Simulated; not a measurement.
Consider the energy of the reaction as written. Reaction: 1/2 cell B → cell A. Negative: the products are lower in energy.

Cell A: a sheet of composition As, 1 atom, hexagonal cell of 2.74 Å (6.5 Å²), symmetry P6/mmm within 0.02 Å, 0.0 Å thick under 16 Å of vacuum, in-plane vectors relaxed; planes from bottom to top: As; a model cell; spin state with PBE: no moments, k-point mesh 18×18×1.
```yaml
crystal:
  lattice:
    - [2.73823, 0.00000, 0.00000]
    - [-1.36911, 2.37137, 0.00000]
    - [0.00000, 0.00000, 16.00000]
  atoms:
    - { symbol: As, position: [0.00000, 0.00000, 0.50000] }
```

Cell B: a layer of As (R-3m), 2 atoms, hexagonal cell of 3.78 Å (12.4 Å²), symmetry P-3m1 within 0.02 Å, 1.3 Å thick under 16 Å of vacuum, in-plane vectors held at the crystal's; planes from bottom to top: As × 2; all atoms within 0.5 Å of the crystal's sites, in a cell too small to show a reconstruction; spin state with PBE: run without spin, k-point mesh 9×9×1.
```
CELL_PARAMETERS angstrom
      3.78426     0.00000     0.00000
     -1.89213     3.27727     0.00000
      0.00000     0.00000    17.32369
ATOMIC_POSITIONS crystal
  As 0.33333 0.66667 0.53876
  As 0.66667 0.33333 0.46124
```

All numbers come from an electronic-structure code, plane waves with PAW, its PAW set soft_1, cutoff 420 eV, 500 eV for r2SCAN. The structures are at rest with PBE+D3(BJ), within the held lattices; other levels are single points on them. Neutral cells; Fermi-Dirac smearing of at most 0.05 eV in the solids, energies taken to zero width. The lattices are those relaxed with PBE+D3(BJ), so at other levels the solids can be strained, which adds to the spread. A dispersion term (D3(BJ), or D4 for r2SCAN) was computed beside these levels and is taken off wherever the name lacks it. Space groups of crystals are read within 0.01 Å. Nuclei at rest; no vibrational terms. The cells' k-point meshes differ in density, so the last digit is unsettled. Cell A has symmetry P6/mmm within 0.02 Å and got no random move, so less symmetric positions, which may lie lower, weren't tried.

What is the computed value (r2SCAN)?

0.88 eV, for 1/2 cell B → cell A.

How does the value move with the functional?


```
Method      value (eV)  less r2SCAN
----------  ----------  -----------
PBE               0.73        -0.15
PBE+D3(BJ)        0.73        -0.15
r2SCAN+D4         0.88         0.00
```

The levels shown span 0.15 eV, from PBE (0.73) to r2SCAN (0.88).
